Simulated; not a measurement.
The parent structure is Be2C (space group Fm-3m, No. 225; a = 4.328 Å). Axes: x, y, z lie along the cube axes.

Calculations: PBE (plane waves to 420 eV, PAW, without spin-orbit coupling).

Now apply this change: uniaxial strain ε_zz = +3.00 %, all other strain components held at zero; the atoms relax in the strained cell.

Question: Predict the stress tensor and what it implies for the stiffness.

Answer: Stress of the strained cell less that of the base (GPa, compression positive):
```
  -0.31    0.00    0.00
   0.00   -0.31    0.00
   0.00    0.00  -16.19
```

Then −Δσ_ii/ε with ε = 0.0300 gives secant stiffness values (nonlinear terms included at this strain): C33 ≈ 540 GPa, C13 ≈ 10 GPa and C23 ≈ 10 GPa.

As a check, the harmonic strain energy −½ V₀ Δσ:ε is 10 meV/atom; the computed energy rise is 10 meV/atom.

Stability against distortions was not tested.

The program is a code for electronic structure.
